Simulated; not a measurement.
Base system: SiC in the wurtzite structure (space group P6_3mc, No. 186; a = 3.076 Å, c = 5.048 Å).

The change: a hydrostatic pressure of 3 GPa.

Levels (PAW): PBEsol (420 eV, without spin-orbit coupling); r2SCAN (500 eV, spin-orbit coupling left out); HSE06 (420 eV, scalar-relativistic without spin-orbit coupling).

At the geometry relaxed with PBEsol, these levels gave the following band gaps, in shuffled order: (a) 2.63 eV, (b) 3.14 eV, (c) 2.10 eV.

**Question.** Match each gap to its level.

**Answer.** (a) r2SCAN; (b) HSE06; (c) PBEsol.

Single points use the geometry relaxed with PBEsol. HSE06 was sampled on its mesh, a few special points and the semilocal edge points, so its gap is an upper bound. Load acts through the strain it causes; cell and atoms are relaxed under it. No phonon test of stability was made.
